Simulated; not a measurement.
Take Li in the bcc (W type) structure (space group Im-3m, No. 229; a = 3.435 Å; relaxed with 0.1 eV smearing) as the base. Axes: x, y, z lie along the cube axes.

Method: PBE/PAW, no spin-orbit coupling.

The change: every lattice vector is shortened by 3.00 %, atoms relaxed at fixed cell.

### Question
Predict the stress tensor and what it implies for the stiffness.

### Answer
Stress of the strained cell less that of the base (GPa, compression positive):
```
    1.5     0.0     0.0
    0.0     1.5     0.0
    0.0     0.0     1.5
```

Then B = −ΔP/(ΔV/V₀) with ΔV/V₀ = -0.0873 gives secant stiffness values (nonlinear terms included at this strain): B ≈ 17 GPa.

As a check, the harmonic strain energy −½ V₀ Δσ:ε is 8.4 meV/atom; the computed energy rise is 7.7 meV/atom.

Whether these cells are dynamically stable was not tested.
